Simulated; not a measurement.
AlB2-type AlB₂, treated with LDA (PAW).

Numerical settings: plane-wave cutoff 520 eV, 24×24×18 k mesh (along the axes of the cell as run), Fermi–Dirac smearing 0.05 eV, scalar-relativistic PAW data made under PBE.

Shape and atoms are relaxed at each volume.

Pressure at four volumes; x = ln(V/8.250 Å³). One pressure is withheld.

```csv
V (Å³/atom),x,P (GPa)
7.920,-0.0408,?
8.085,-0.0202,4.04
8.250,0.0000,0.00
8.580,0.0392,-6.98
```

**Question.** Pass a parabola P(x) through the three rows shown, estimate the bulk modulus and its pressure derivative near zero pressure, and predict the withheld pressure.

**Answer.** Slopes between the rows: (0.00 − (4.04))/(0.0000 − (-0.0202)) = -200.00 and (-6.98 − (0.00))/(0.0392 − (0.0000)) = -178.06 GPa. Their difference over the span 0.0594 is c = 21.94/0.0594 = 369.4 GPa, so P(x) = 4.04 + (-200.00)(x − (-0.0202)) + 369.4 (x − (-0.0202))(x − (0.0000)). At the middle row B = −dP/dx = −[-200.00 + 369.4 × 0.0202] = 192.5 GPa, and B′ = dB/dP = 2c/B = 3.8. At x = -0.0408 the parabola gives 8.47 GPa; the run gives 8.50 GPa. The Birch–Murnaghan fit to the energies at all volumes has B0 = 192 GPa and B′ = 3.9.

Measured, for comparison: bulk modulus 170 ± 1 GPa (300 K, not corrected to a static lattice, Al-deficient sample, Al0.89B2; as tabulated in Loa et al. (2002), arXiv:cond-mat/0206051). Computed (rounded) less measured: bulk modulus +13 %.

Note: the bulk modulus comes from volumes at which shape and atoms were relaxed.
